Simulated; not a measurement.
## Pressure series in V2O5

Consider V₂O₅ (space group P2_1/m, No. 11; a = 6.247 Å, b = 3.540 Å, c = 7.708 Å, α = 90.00°, β = 91.01°, γ = 90.00°; a cell from a computed database, its experimental status unchecked; layered, stacked along the c axis).

Cell and atoms are relaxed at each pressure.

Level of theory: PBEsol, no spin-orbit coupling.

| change | band gap | volume per atom | smallest direct gap | width of the top valence band |
|---|---|---|---|---|
| base | 1.52 eV | 12.17 Å³ | 1.76 eV | 0.35 eV |
| pressure 0.3 GPa | 1.51 eV | 11.81 Å³ | 1.75 eV | 0.36 eV |
| pressure 7.5 GPa | 1.44 eV | 10.15 Å³ | 1.75 eV | 0.44 eV |
| pressure 10 GPa | 1.43 eV | 9.89 Å³ | 1.73 eV | 0.48 eV |

Load acts through the strain it causes; cell and atoms are relaxed under it. No phonon test of stability was made. Competing high-pressure phases were not computed. V⁵⁺ has no d electrons, so no magnetic moments are expected. The final runs are not spin-polarised. No dispersion term is included in the PBEsol runs.
